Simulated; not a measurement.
By hand: energy of the reaction between neutral defects in BAs (zinc blende, F-43m)

Consider the energy of the reaction between neutral defects in BAs (zinc blende, F-43m). Reaction: cell B + Se (P3₁21) → cell A. A negative value means that the right-hand side lies lower.

A: a supercell of 64 sites of BAs (zinc blende, F-43m) with Se on an As site (4 B at 2.11 Å); an odd number of electrons; spin state with PBE: no moments.

B: a supercell of 64 sites of BAs (zinc blende, F-43m) with one empty As site amid 4 B; an odd number of electrons; spin state with PBE: net moment 1.0 μB a cell.

Method: PAW, neutral cells at 0 K with nuclei at rest, on structures from PBE+D3(BJ). The program runs with its default PAW set. Other levels take these structures. The lattices are those relaxed with PBE+D3(BJ), so at other levels the solids can be strained, which adds to the spread. Larger cells are relaxed from a start prepared with the learned potential CHGNet, on a coarser mesh till forces fall under 0.03 eV/Å, which some starts already meet. A dispersion term (D3(BJ), or D4 for r2SCAN) was computed beside these levels and is taken off wherever the name lacks it. The PAW files were made for PBE and serve at the other functionals too. Space groups of crystals are read within 0.01 Å. No search over spin orders was made beyond those shown.

Total energies of the cells in eV, at zero smearing width. They compare only within one column; the weights balance every element.

```csv
cell,atoms,weight,PBE,PBEsol
A: BAs:Se_As,64,+1,-160998.25252,-159514.16318
B: BAs:V_As,63,−1,-155525.47426,-154085.80562
Se (P3₁21),3,−1/3,-16407.14960,-16272.61948
```

PBE: (-160998.25252) − (-155525.47426) − 1/3 × (-16407.14960) = -3.728 eV.

PBEsol: (-159514.16318) − (-154085.80562) − 1/3 × (-16272.61948) = -4.151 eV.

What follows from the PBE value: Per mole of the reaction as written, -3.728 eV × 96.485 = -359.7 kJ.
